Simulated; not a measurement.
The starting structures come from a database of crystals and need not be the phases stable at ambient conditions.

By PBEsol, the system below comes out a metal.

The ballistic (Sharvin) conductance counts the channels at the Fermi level: G/A = (e²/h) × channels of both spins per area.

Consider the following.

```
Co2Ti
1.0
    4.72970     0.00000     0.00000
   -2.36485     4.09604     0.00000
    2.36485     1.36535     3.86178
Ti Co
2 4
Direct
  0.00000   0.50000   0.50000
  0.50000   0.25000   0.25000
  0.25000   0.87500   0.87500
  0.75000   0.87500   0.87500
  0.25000   0.37500   0.87500
  0.75000   0.87500   0.37500
```

Space group of this cell: Fd-3m, cubic Laves (MgCu2 type). The cell is taken as given; by PBEsol its mean pressure is -10.7 GPa.

Signs of the converged moments (0: under 0.4 μB), in the order of the atoms: 0 0 + + + +.

The current flows along the normal of the first two printed cell vectors, the (111) plane of the conventional cell. No spin-orbit coupling; the value is a mean over 0.1 eV about the Fermi level. The run is spin-polarised; the moments were started parallel on all Co atoms and opposite on Ti (they stay so, with Ti's small), and this order was not compared with others.

Problem. Estimate the ballistic conductance per area that the program with PBEsol returns for this system.

Solution. 0.82 × 10¹⁵ S/m² for both spins, 0.41 from spin up and 0.42 from spin down (polarisation -1 %).
